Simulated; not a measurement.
Related cells compared by their size of the site moment on Ni.

Cell A: Ni (fcc, Fm-3m), 1 atom in the cell, k-point mesh 30×30×30 on the run's own vectors.
```
CELL_PARAMETERS angstrom
      0.00000     1.76046     1.76046
      1.76046     0.00000     1.76046
      1.76046     1.76046     0.00000
ATOMIC_POSITIONS crystal
  Ni 0.00000 0.00000 0.00000
```

Cell B: AlNi3 (Cu3Au type, Pm-3m), 4 atoms in the cell, k-point mesh 14×14×14 on the run's own vectors.
```xyz
4
Lattice="3.5670 0.0000 0.0000 0.0000 3.5670 0.0000 0.0000 0.0000 3.5670" Properties=species:S:1:pos:R:3 pbc="T T T"
Al     0.0000     0.0000     0.0000
Ni     0.0000     1.7835     1.7835
Ni     1.7835     0.0000     1.7835
Ni     1.7835     1.7835     0.0000
```

All numbers come from an electronic-structure code, plane waves with PAW, its PAW set soft_1, cutoff 420 eV. The structures are at rest with PBE; other levels are single points on them. HSE06 runs on coarser k-point meshes. Some cells are metallic or hold partly filled levels, where a hybrid on a coarse mesh is less sure. Neutral cells; Fermi-Dirac smearing of at most 0.10 eV in the solids, energies taken to zero width. The lattices are those relaxed with PBE, so at other levels the solids can be strained. Spin states are those reached from the starting moments, not proven ground states. A dispersion term ran beside these levels; it doesn't touch the electrons. Spin density integrated in a sphere around each atom; mean over the atoms, with the range where they differ.

### Question
What does HSE06 give for the size of the site moment on Ni of each cell (μB)?

### Answer
```json
[
 {"cell": "A", "HSE06": "1.02"},
 {"cell": "B", "HSE06": "0.58"}
]
```

With HSE06 the value of A exceeds that of B by 0.44 μB.
